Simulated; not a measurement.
Density of states of a (111) slab of Cd (cut from a parent of space group no. 194; 12 atoms in the cell).

```xyz
12
Lattice="5.1765 0.0000 0.0000 -2.5882 6.1309 0.0000 0.0000 0.0000 17.8904" Properties=species:S:1:pos:R:3 pbc="T T T"
Cd     3.4510     1.4220     5.0000
Cd     1.7255     4.3053     5.7173
Cd     0.8627     1.0577     6.4346
Cd    -0.8627     3.9410     7.1519
Cd     3.4510     0.6935     7.8692
Cd     1.7255     3.5768     8.5865
Cd     0.8627     0.3293     9.3039
Cd    -0.8627     3.2126    10.0212
Cd     0.8627     6.0959    10.7385
Cd     1.7255     2.8484    11.4558
Cd    -1.7255     5.7317    12.1731
Cd    -0.8627     2.4842    12.8904
```

Level of theory: PBE, PAW files (plane waves).

SCF settings: basis.ecutwfc = 30.9 Ry; kpoints.mp_grid.grid = 5 4 1; hamiltonian.xc = pbe; hamiltonian.pseudopotentials = {kind: paw} (the program's default PAW files); scf.occupations.method = cold; scf.occupations.width = 0.0073 Ry; efield.axis = 3; efield.dipole_correction = true. Keys of the DOS step: output.dos.nscf_kmesh.grid = 10 8 1.

The starting cell comes from a database of computed structures (which also holds hypothetical and non-ambient phases and stackings), without a prior relaxation at this level. The slab is cut from that crystal, and its faces are unrelaxed. Its lattice was rescaled in the plane by a random factor within 2.5 % of one.

Total DOS (both spins), as means of the tabulated values in each energy bin; the zero is the program's Fermi level or highest filled level, and the curve is cut to this window. With a 10 × 8 × 1 k-mesh, much of the jumping from bin to bin is sampling noise, so only the overall rise should be read from it:

| E (eV) | states/eV/cell |
|---|---|
| -7.88 | 0.83 |
| -7.62 | 1.14 |
| -7.38 | 1.13 |
| -7.12 | 1.12 |
| -6.88 | 1.24 |
| -6.62 | 0.93 |
| -6.38 | 2.44 |
| -6.12 | 2.61 |
| -5.88 | 1.58 |
| -5.62 | 3.14 |
| -5.38 | 2.11 |
| -5.12 | 1.53 |
| -4.88 | 2.28 |
| -4.62 | 2.92 |
| -4.38 | 2.72 |
| -4.12 | 4.08 |
| -3.88 | 3.52 |
| -3.62 | 3.81 |
| -3.38 | 3.29 |
| -3.12 | 2.52 |
| -2.88 | 4.45 |
| -2.62 | 3.31 |
| -2.38 | 2.96 |
| -2.12 | 4.12 |
| -1.88 | 4.01 |
| -1.62 | 4.49 |
| -1.38 | 4.90 |
| -1.12 | 4.92 |
| -0.88 | 3.92 |
| -0.62 | 5.33 |
| -0.38 | 4.25 |
| -0.12 | 4.74 |
| 0.12 | 6.17 |
| 0.38 | 5.71 |
| 0.62 | 5.27 |
| 0.88 | 5.86 |

Keys are those of the program.
